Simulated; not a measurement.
A structure of tetragonal ZrO2 (0 0 1) on diamond (0 0 1) (film strained to the substrate and ending in Zr on both faces, so short of oxygen: Zr6O10; layers repeated without vacuum; pre-relaxed with a learned potential) off equilibrium in PBE:

```
CELL_PARAMETERS angstrom
      3.57155     0.00000    -0.02010
      0.00000     3.57155    -0.00727
      1.46257     0.68150    30.25064
ATOMIC_POSITIONS crystal
  C  0.93469 0.97195 0.05682
  C  0.43522 0.47350 0.05625
  C  0.28588 0.13330 0.02968
  C  0.60120 0.81949 0.03090
  C  0.41528 0.96304 0.11546
  C  0.91467 0.46269 0.11713
  C  0.68511 0.22980 0.08677
  C  0.16452 0.70605 0.08683
  C  0.89494 0.95253 0.17569
  C  0.39484 0.45257 0.17565
  C  0.15651 0.20623 0.14606
  C  0.65364 0.70964 0.14605
  C  0.37389 0.94213 0.23465
  C  0.87375 0.44222 0.23472
  C  0.63474 0.19781 0.20518
  C  0.13414 0.69710 0.20518
  C  0.85242 0.93184 0.29363
  C  0.35183 0.43124 0.29363
  C  0.11305 0.18680 0.26411
  C  0.61290 0.68693 0.26417
  C  0.33151 0.91921 0.35268
  C  0.82854 0.42217 0.35268
  C  0.59100 0.17605 0.32310
  C  0.09102 0.67599 0.32310
  C  0.81987 0.92203 0.41176
  C  0.29588 0.39800 0.41174
  C  0.06909 0.16529 0.38150
  C  0.56845 0.66499 0.38322
  C  0.38272 0.80536 0.46724
  C  0.69226 0.49598 0.46743
  C  0.54682 0.15454 0.44204
  C  0.04648 0.65481 0.44202
  Zr 0.46934 0.60656 0.53570
  Zr 0.92321 0.08857 0.62160
  O  0.94625 0.59524 0.58433
  O  0.45404 0.09787 0.56948
  Zr 0.39216 0.57068 0.70943
  Zr 0.87884 0.05571 0.79789
  O  0.90465 0.57717 0.67338
  O  0.86937 0.56266 0.76207
  O  0.41138 0.07981 0.65742
  O  0.37564 0.06480 0.74499
  Zr 0.35227 0.55561 0.88597
  Zr 0.90240 0.04011 0.97252
  O  0.86790 0.55631 0.85028
  O  0.89362 0.54804 0.93899
  O  0.36664 0.05923 0.83363
  O  0.39496 0.04921 0.92262
```

Level of theory: PBE (plane waves to 420 eV, PAW). No spin–orbit coupling; the runs are not spin-polarised. Its k-point mesh 7×7×1, Fermi–Dirac width 0.05 eV.

Q: What forces act on the atoms (eV/Å, in the order given), and what is the pressure?

A: 
| atom | Fx | Fy | Fz |
|---|---|---|---|
| C1 | -0.082 | 0.129 | 0.855 |
| C2 | -0.108 | -0.032 | 0.345 |
| C3 | 0.322 | 1.367 | -0.500 |
| C4 | 0.076 | -1.781 | -0.268 |
| C5 | 0.011 | 0.004 | 0.366 |
| C6 | -0.061 | 0.049 | 0.095 |
| C7 | 0.465 | 0.530 | 0.075 |
| C8 | -0.438 | -0.584 | 0.070 |
| C9 | -0.032 | 0.018 | -0.137 |
| C10 | -0.020 | 0.013 | -0.110 |
| C11 | -0.086 | 0.075 | -0.118 |
| C12 | 0.038 | -0.121 | -0.080 |
| C13 | -0.024 | 0.003 | -0.041 |
| C14 | -0.016 | -0.006 | -0.050 |
| C15 | 0.031 | 0.034 | -0.032 |
| C16 | -0.062 | -0.059 | -0.035 |
| C17 | 0.035 | 0.041 | 0.018 |
| C18 | -0.066 | -0.058 | 0.020 |
| C19 | -0.011 | 0.001 | 0.014 |
| C20 | 0.003 | -0.010 | 0.016 |
| C21 | -0.083 | 0.046 | 0.070 |
| C22 | 0.070 | -0.051 | 0.075 |
| C23 | 0.014 | 0.006 | 0.112 |
| C24 | 0.001 | 0.009 | 0.104 |
| C25 | 0.502 | 0.449 | -0.111 |
| C26 | -0.453 | -0.378 | -0.017 |
| C27 | 0.015 | -0.023 | -0.251 |
| C28 | 0.015 | 0.024 | -0.438 |
| C29 | -1.461 | 1.027 | 0.666 |
| C30 | 1.714 | -0.948 | 0.538 |
| C31 | 0.077 | -0.061 | -0.283 |
| C32 | 0.043 | 0.021 | -0.633 |
| Zr33 | -0.294 | 0.143 | 1.148 |
| Zr34 | -0.027 | 0.000 | -0.379 |
| O35 | -0.122 | 0.010 | -0.091 |
| O36 | 0.027 | -0.228 | 0.116 |
| Zr37 | 0.001 | 0.010 | 0.182 |
| Zr38 | 0.049 | 0.014 | 0.198 |
| O39 | 0.022 | -0.002 | 0.084 |
| O40 | 0.074 | 0.013 | 0.114 |
| O41 | 0.016 | 0.014 | -0.271 |
| O42 | -0.003 | 0.004 | -0.235 |
| Zr43 | -0.001 | -0.002 | 0.555 |
| Zr44 | -0.220 | 0.273 | -0.581 |
| O45 | 0.089 | 0.023 | 0.088 |
| O46 | 0.112 | 0.132 | -0.360 |
| O47 | -0.002 | -0.043 | -0.302 |
| O48 | -0.151 | -0.094 | -0.603 |

Pressure: 1.23 GPa.
